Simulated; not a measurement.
Defect: interstitial Li in quartz-type GeO2, charge state +1. These are PBE, PAW (plane waves to 420 eV) values and carry that method's errors.

Cell of 72 host sites held at the relaxed PBE lattice; the Γ point alone; Fermi-Dirac width 0.01 eV, spin-restricted; finite-size errors left in. No zero-point or tunnelling terms. The host's phase is taken as given; its stability against other phases was not computed. The charge state is imposed; whether it is stable for some Fermi level was not computed. Sites that were not tried may lie lower.

Barriers: single points on a 2×2×2 k-point mesh shifted by half a step along c at the bands' geometries.

A. several atoms move together, Li the farthest; the atom moves 1.64 Å along (-0.25, -0.28, -0.16) of the unit cell; the moving atom starts with neighbours 2 O at 1.97, 2 O at 2.00 Å and ends with 2 O at 1.98, 2 O at 2.15 Å; saddle order not checked.
B. one Li atom jumps by itself; the atom moves 1.95 Å along (0.07, 0.03, 0.33) of the unit cell; the moving atom starts with neighbours 2 O at 1.97, 2 O at 2.00 Å and ends with 2 O at 1.97, 2 O at 2.00 Å; saddle order not checked, on a symmetry element.

A band can be held on a symmetry element, so unchecked saddle points there may be too high.

Q: Rank these by forward barrier (lowest first), as PBE, PAW gives it.

A: B (0.17 eV), A (0.23 eV)
